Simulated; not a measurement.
## Si0.75Ge0.25, ordered (1 1 1) on silicon (1 1 1) (film strained to the substrate, faces as cut)

A periodic stack without vacuum, Si0.75Ge0.25, ordered (1 1 1) on silicon (1 1 1) (film strained to the substrate, faces as cut): substrate slab Si20, film Ge4Si12, surface cells [[-1, 2], [-1, 0]] and [[1, 1], [-1, 0]], film strained by -1.1 and -1.1 %, faces Si/Si and Si/GeSi as cut (like faces can put a slab off its formula).

The start was prepared with a machine-learned potential, and the result is one local minimum, with the in-plane cell held and forces under 0.04 eV/Å; the film can end far from its bulk form. Here the outermost silicon layer of the substrate has rebonded into zigzag chains at both interfaces, so the diamond stacking doesn't run on from substrate to film as in an ideal epitaxial interface.

All values below come from PBE (plane waves to 420 eV, PAW). Spin–orbit coupling is left out; the runs are not spin-polarised; PBE gaps are too small against experiment. Its k-point mesh 4×6×1, Fermi–Dirac width 0.05 eV.

The interface area is 25.9 Å². The period comes out as 29.51 Å. The gaps between the outermost planes at the two interfaces comes out as 2.16 and 2.19 Å and the Si–Si contacts across the interfaces within 1.22 times the sum of covalent radii is 3, mean 2.38 Å. The Ge–Si contacts across the interfaces within 1.22 times the sum of covalent radii is 1, mean 2.41 Å and the two interfaces are unlike.

```
CELL_PARAMETERS angstrom
      6.69374    -0.00003     0.28121
     -0.00157     3.86787     0.03110
      2.07302     1.68010    29.63293
ATOMIC_POSITIONS crystal
  Si 0.80353 0.01790 0.04014
  Si 0.01454 0.51774 0.04071
  Si 0.62961 0.98140 0.11518
  Si 0.11351 0.48174 0.11424
  Si 0.27701 0.97031 0.13746
  Si 0.77145 0.46641 0.14568
  Si 0.23788 0.92920 0.21867
  Si 0.73308 0.42618 0.22505
  Si 0.89443 0.91421 0.24925
  Si 0.38355 0.41480 0.24768
  Si 0.85490 0.87413 0.32953
  Si 0.34395 0.37468 0.32791
  Si 0.50524 0.86261 0.35206
  Si 0.00065 0.35972 0.35858
  Si 0.46672 0.82162 0.43139
  Si 0.96160 0.31852 0.43985
  Si 0.12507 0.80695 0.46321
  Si 0.60866 0.30650 0.46180
  Si 0.22430 0.77243 0.53688
  Si 0.43599 0.27232 0.53682
  Ge 0.36262 0.71255 0.64250
  Ge 0.64420 0.66416 0.74718
  Ge 0.92165 0.60931 0.85468
  Ge 0.19586 0.55382 0.96592
  Si 0.86650 0.21949 0.63504
  Si 0.04812 0.73203 0.61008
  Si 0.54021 0.22819 0.61123
  Si 0.13965 0.16486 0.74785
  Si 0.31724 0.67732 0.72276
  Si 0.82714 0.17920 0.71713
  Si 0.42170 0.10846 0.85774
  Si 0.59684 0.62264 0.82926
  Si 0.10695 0.12248 0.82808
  Si 0.70802 0.05488 0.96466
  Si 0.87832 0.56945 0.93509
  Si 0.38447 0.06687 0.93972
```
